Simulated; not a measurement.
(BaO)3/(AgBr)5 rock salt (001) superlattice on BaO

A (001) superlattice of 3 layers of BaO and 5 of AgBr (both in the rock salt type), in-plane lattice that of BaO; the cell holds Ba3O3Ag5Br5. It is a hypothetical stack, relaxed at fixed in-plane lattice with its P4/mmm symmetry kept; distortions of lower symmetry weren't tried.

All values below come from PBE (plane waves to 420 eV, PAW). No spin–orbit coupling; PBE gaps are too small against experiment. Its k-point mesh 6×6×1, Fermi–Dirac width 0.01 eV.

period: 24.89 Å
in-plane lattice vector: 3.941 Å
strain of bulk AgBr held on this lattice, in plane and along the normal: -4.56 %, then +6.85 %
PBE gap of the superlattice over the mesh and listed points off it: 0.15 eV

```yaml
crystal:
  lattice:
    - [3.94120, 0.00000, 0.00000]
    - [0.00000, 3.94120, 0.00000]
    - [0.00000, 0.00000, 24.89292]
  atoms:
    - { symbol: Ba, position: [0.00000, 0.00000, 0.00759] }
    - { symbol: O, position: [0.50000, 0.50000, 0.01156] }
    - { symbol: Ba, position: [0.50000, 0.50000, 0.11978] }
    - { symbol: O, position: [0.00000, 0.00000, 0.11978] }
    - { symbol: Ba, position: [0.00000, 0.00000, 0.23198] }
    - { symbol: O, position: [0.50000, 0.50000, 0.22800] }
    - { symbol: Ag, position: [0.50000, 0.50000, 0.32308] }
    - { symbol: Br, position: [0.00000, 0.00000, 0.36099] }
    - { symbol: Ag, position: [0.00000, 0.00000, 0.49870] }
    - { symbol: Br, position: [0.50000, 0.50000, 0.49324] }
    - { symbol: Ag, position: [0.50000, 0.50000, 0.61978] }
    - { symbol: Br, position: [0.00000, 0.00000, 0.61978] }
    - { symbol: Ag, position: [0.00000, 0.00000, 0.74086] }
    - { symbol: Br, position: [0.50000, 0.50000, 0.74632] }
    - { symbol: Ag, position: [0.50000, 0.50000, 0.91648] }
    - { symbol: Br, position: [0.00000, 0.00000, 0.87857] }
```
